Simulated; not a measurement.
Data:

```xyz
2
Lattice="0.0000 2.2728 2.2728 2.2728 0.0000 2.2728 2.2728 2.2728 0.0000" Properties=species:S:1:pos:R:3 pbc="T T T"
P      3.4091     3.4091     3.4091
B      0.0000     0.0000     0.0000
```

No spin polarisation.

The values are results of r2SCAN (PAW, scalar-relativistic without spin-orbit coupling), not measurements. k-mesh 12×12×12 (Γ-centred); smearing 0.05 eV (Fermi–Dirac).

Problem. Predict the gap character.

Solution. Indirect, Γ → Γ–X (83 % along).

Problem. Estimate the hole mass (degenerate bands, along [100]).

Solution. 0.24, 0.24, 0.32 mₑ.

Problem. Estimate the electron mass (principal values).

Solution. 0.22, 0.22, 1.3 mₑ.

Problem. What width of the top valence band does the calculation give?

Solution. 5.71 eV.

Effective masses come from finite differences of ±0.01 Å⁻¹. Gaps are Kohn–Sham eigenvalue differences; semilocal functionals usually give less than the measured gap. No symmetry-breaking start was tried, so stability is untested.
